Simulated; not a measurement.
Converging shifted k-point meshes: CaC₂ (R3m, 3 atoms in the cell)

```yaml
crystal:
  lattice:
    - [1.93468, 1.11699, 3.93410]
    - [-1.93468, 1.11699, 3.93410]
    - [0.00000, -2.23397, 3.93410]
  atoms:
    - { symbol: Ca, position: [0.00424, 0.00424, 0.00424] }
    - { symbol: C, position: [0.55291, 0.55291, 0.55291] }
    - { symbol: C, position: [0.44709, 0.44709, 0.44709] }
```

Level of theory: PBEsol, default PAW files made with PBE (plane waves).

Base settings: basis.ecutwfc = 420 eV; kpoints.mp_grid.grid = 8 8 8; hamiltonian.xc = pbesol; hamiltonian.pseudopotentials = {kind: paw} (the program's default PAW files); scf.occupations.method = fermi_dirac; scf.occupations.width = 0.05 eV.

In this ladder: kpoints.mp_grid.shift = 0.5 0.5 0.5.

Shifted meshes do not hold Γ, so a gap read on them misses any band edge there.

Only quantities that move along the ladder and can be compared are tabulated.

The count of work is k-points × plane waves × bands × iterations; it is no time. 

The starting cell comes from a database of computed structures (which also holds hypothetical and non-ambient phases and stackings), without a prior relaxation at this level. Its lattice was rescaled by up to half a per cent. One atom was moved a little off its site on purpose. The program's pressure includes its estimate of the finite-basis (Pulay) stress.

Steps (kpoints.mp_grid.grid): 2 2 2; 3 3 3; 4 4 4; 5 5 5; 6 6 6; 7 7 7; 8 8 8; 9 9 9; 10 10 10; 11 11 11; 12 12 12; 13 13 13; 15 15 15; 16 16 16; 18 18 18; 20 20 20; 22 22 22.

Question: What is the coarsest kpoints.mp_grid.grid that holds the pressure within 0.1 GPa of the last step, with all finer ones?

Answer: 3 3 3, at 0.0059 of the last step's count of work; the step before is off by 0.74 GPa.

Question: What is the coarsest kpoints.mp_grid.grid that holds the forces within 0.005 eV/Å of the last step, with all finer ones?

Answer: 4 4 4, at 0.0099 of the last step's count of work; the step before is off by 0.028 eV/Å.

```csv
kpoints.mp_grid.grid,free energy less the last step's (meV/atom),pressure (GPa),largest difference of a force vector from the last step's (eV/Å),gap on the mesh (eV),count of work / last
2 2 2,54.31,-0.58,0.218,4.134,0.0020
3 3 3,3.65,-1.25,0.028,3.179,0.0059
4 4 4,0.32,-1.32,0.003,3.000,0.0099
5 5 5,0.04,-1.32,0.001,2.815,0.019
6 6 6,0.00,-1.32,0.000,2.776,0.028
7 7 7,-0.01,-1.32,0.000,2.709,0.043
8 8 8,0.00,-1.32,0.000,2.697,0.059
9 9 9,0.00,-1.32,0.000,2.664,0.084
10 10 10,0.01,-1.32,0.000,2.660,0.11
11 11 11,0.01,-1.32,0.000,2.641,0.14
12 12 12,0.00,-1.32,0.000,2.641,0.18
13 13 13,0.00,-1.32,0.000,2.628,0.23
15 15 15,0.00,-1.32,0.000,2.620,0.34
16 16 16,0.00,-1.32,0.000,2.621,0.40
18 18 18,0.00,-1.32,0.000,2.615,0.56
20 20 20,0.00,-1.32,0.000,2.611,0.76
22 22 22,0.00,-1.32,0.000,2.609,1.0
```

Keys are those of the program.
